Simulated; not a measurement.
This concerns the surface energy of the Au(111) slab, the mean of its two faces. Reaction: 6 Au (fcc) → cell A.

A: a slab of Au (fcc, Fm-3m) cut along (111), 6 atoms, hexagonal cell of 2.94 Å (7.5 Å²), symmetry P-3m1, 12.0 Å thick under 16 Å of vacuum, in-plane vectors held at the crystal's; planes from bottom to top: Au × 6; all atoms within 0.5 Å of the crystal's sites, so no reconstruction; spin state with PBE: run without spin.

The program with PAW potentials; structures come from PBE relaxations, nuclei static, no net charge. The program runs with its default PAW set. Other levels take these structures. The lattices are those relaxed with PBE, so at other levels the solids can be strained, which adds to the spread. A dispersion term was computed beside PBE (D3(BJ)) and r2SCAN (D4) and is taken off here; the other levels were run without one. Spin-orbit coupling is left out.

Measured surface energy, not of this face alone: 1.50 J/m² (liquid surface tension extrapolated to 0 K by a phenomenological method; average over faces; as tabulated in Patra and co-workers, 2017, arXiv:1702.08515). It is no value for one ideal face, so it sets the scale and ranks no level.

Problem. What do the levels (PBE, LDA, PBEsol, RPBE, r2SCAN) give beside the measured value?

Solution. 
```tsv
Level	computed (J/m²)	computed less measured
PBE	0.72	-0.78
LDA	1.22	-0.28
PBEsol	1.05	-0.45
RPBE	0.49	-1.01
r2SCAN	0.91	-0.59
```

The levels span 0.73 J/m², from RPBE (0.49) to LDA (1.22).
